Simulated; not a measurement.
SiC under load (space group P6_3mc), PBEsol with spin-orbit coupling, rigid bands. Condition of this run: biaxial stress xx = yy = 2 GPa (compression positive) (the target of the relaxation). Band gap 2.08 eV, N_c = 1.08e19 cm⁻³ and N_v = 6.68e19 cm⁻³ at 300 K, conductivity masses along x (a = (3.07, 0.00, 0.00) Å; b = (-1.53, 2.66, 0.00) Å; c = (0.00, 0.00, 5.05) Å) of 0.433 mₑ (electrons) and 1.16 mₑ (holes). Take k_BT = 0.02585 eV.

Question: What built-in voltage has an abrupt junction with N_A = 1e16 and N_D = 1e18 cm⁻³, all dopants ionised?

Answer: V_bi = E_g/e − (k_BT/e) ln(N_c N_v/(N_A N_D)) = 2.08 − 0.02585 × 11.19 = 1.79 V, for the computed gap.

Question: What thermal injection velocity √(2k_BT/πm) limits a ballistic channel along the direction named?

Answer: 8.18e6 cm/s for electrons and 5.00e6 cm/s for holes, a ratio of √(m_h/m_e) = 1.64, for dilute carriers.

Question: A film of it is 8 nm thick, with its normal along the direction named. Estimate the confinement energies in an infinite well.

Answer: ħ²π²/(2m t²) = 0.376 eV·nm²/(m/mₑ × t²) gives 13.6 meV for electrons and 5.07 meV for holes, so the gap would widen to about 2.10 eV. Finite barriers and nonparabolic bands lower this, and with several valleys or bands the heaviest mass along the normal sets the lowest level, not this average.

Rigid bands with the computed gap; masses take one relaxation time for all states.
